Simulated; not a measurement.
Related cells compared by their density of states at the Fermi level.

Cell A: Cu (fcc, Fm-3m), 1 atom in the cell; spin state with PBE: run without spin, k-point mesh 28×28×28 on the run's own vectors.
```yaml
crystal:
  lattice:
    - [0.00000, 1.81489, 1.81489]
    - [1.81489, 0.00000, 1.81489]
    - [1.81489, 1.81489, 0.00000]
  atoms:
    - { symbol: Cu, position: [0.00000, 0.00000, 0.00000] }
```

Cell B: ZnCu (CsCl type, Pm-3m), 2 atoms in the cell; spin state with PBE: run without spin, k-point mesh 16×16×16 on the run's own vectors.
```
CuZn
1.0
    2.96436     0.00000     0.00000
    0.00000     2.96436     0.00000
    0.00000     0.00000     2.96436
Zn Cu
1 1
Cartesian
  1.48218   1.48218   1.48218
  0.00000   0.00000   0.00000
```

Cell C: Zn4Cu (P2₁/m), 20 atoms in the cell; this is a structure built by hand that this text hasn't matched to a measured one; spin state with PBE: run without spin, k-point mesh 11×9×4 on the run's own vectors.
```yaml
crystal:
  lattice:
    - [0.00000, -4.28567, 0.00000]
    - [-5.51847, 0.00000, -0.01304]
    - [1.35140, 0.00000, -11.82510]
  atoms:
    - { symbol: Cu, position: [0.25000, 0.41749, 0.16657] }
    - { symbol: Zn, position: [0.75000, 0.67412, 0.23491] }
    - { symbol: Zn, position: [0.25000, 0.91601, 0.16972] }
    - { symbol: Zn, position: [0.75000, 0.19181, 0.23363] }
    - { symbol: Zn, position: [0.25000, 0.22973, 0.36974] }
    - { symbol: Cu, position: [0.75000, 0.48318, 0.43431] }
    - { symbol: Zn, position: [0.25000, 0.70600, 0.37054] }
    - { symbol: Zn, position: [0.75000, 0.98302, 0.43227] }
    - { symbol: Zn, position: [0.25000, 0.01698, 0.56773] }
    - { symbol: Zn, position: [0.75000, 0.29400, 0.62946] }
    - { symbol: Cu, position: [0.25000, 0.51682, 0.56569] }
    - { symbol: Zn, position: [0.75000, 0.77027, 0.63026] }
    - { symbol: Zn, position: [0.25000, 0.80819, 0.76637] }
    - { symbol: Zn, position: [0.75000, 0.08399, 0.83028] }
    - { symbol: Zn, position: [0.25000, 0.32588, 0.76509] }
    - { symbol: Cu, position: [0.75000, 0.58251, 0.83343] }
    - { symbol: Zn, position: [0.25000, 0.61360, 0.96615] }
    - { symbol: Zn, position: [0.75000, 0.87901, 0.03009] }
    - { symbol: Zn, position: [0.25000, 0.12099, 0.96991] }
    - { symbol: Zn, position: [0.75000, 0.38640, 0.03385] }
```

Cell D: Zn (hcp, P6₃/mmc), 2 atoms in the cell, k-point mesh 30×30×12 on the run's own vectors.
```yaml
crystal:
  lattice:
    - [2.64744, 0.00000, 0.00000]
    - [-1.32372, 2.29275, 0.00000]
    - [0.00000, 0.00000, 5.01887]
  atoms:
    - { symbol: Zn, position: [0.33333, 0.66667, 0.25000] }
    - { symbol: Zn, position: [0.66667, 0.33333, 0.75000] }
```

Computed with an electronic-structure code (plane waves, PAW), the program's default PAW set, cutoff 500 eV. The structures are at rest with PBE; other levels are single points on them. Neutral cells; Fermi-Dirac smearing of at most 0.10 eV in the solids, energies taken to zero width. The lattices are those relaxed with PBE, so at other levels the solids can be strained. Larger cells are relaxed from a start prepared with the learned potential CHGNet, on a coarser mesh till forces fall under 0.03 eV/Å, which some starts already meet. The structures are the rest points that the relaxations reached, not proven lowest. A dispersion term ran beside these levels; it doesn't touch the electrons. Both spins, broadened by a Gaussian of 0.2 eV on the run's mesh.

Q: Predict the density of states at the Fermi level (states/eV per atom) of each cell with r2SCAN.

A: 
```json
[
 {"cell": "A", "r2SCAN": "0.28"},
 {"cell": "B", "r2SCAN": "0.25"},
 {"cell": "C", "r2SCAN": "0.21"},
 {"cell": "D", "r2SCAN": "0.19"}
]
```

With r2SCAN the value is lowest for D and highest for A.

The program is a first-principles code.
